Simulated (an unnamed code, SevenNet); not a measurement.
For ZrSiTe (P4/nmm, No. 129), the machine-learned potential SevenNet-0 (trained on PBE and PBE+U data) gives:

| Quantity | Result |
|---|---|
| lattice parameter a | 3.692 Å |
| lattice parameter c | 10.054 Å |

**Question.** What does LDA in the unnamed code (plane waves, PAW) give for the same quantities?

**Answer.** 
- lattice constant a: 3.674 Å (falls by 0.5 %)
- lattice parameter c: 9.052 Å (decreases by 10.0 %)

Changes are worked out from the printed values.

Unless a cell is named, each level is at its own relaxed cell (SevenNet-0 22.84, LDA 20.37 Å³/atom).

Caveats: LDA has no dispersion term either, though it tends to give short spacings of layers, chains or molecules (LDA). The unnamed code's density-functional and Hartree–Fock values are scalar-relativistic unless marked +SOC, with PAW data made under PBE.

The unnamed code is a program for electronic structure.
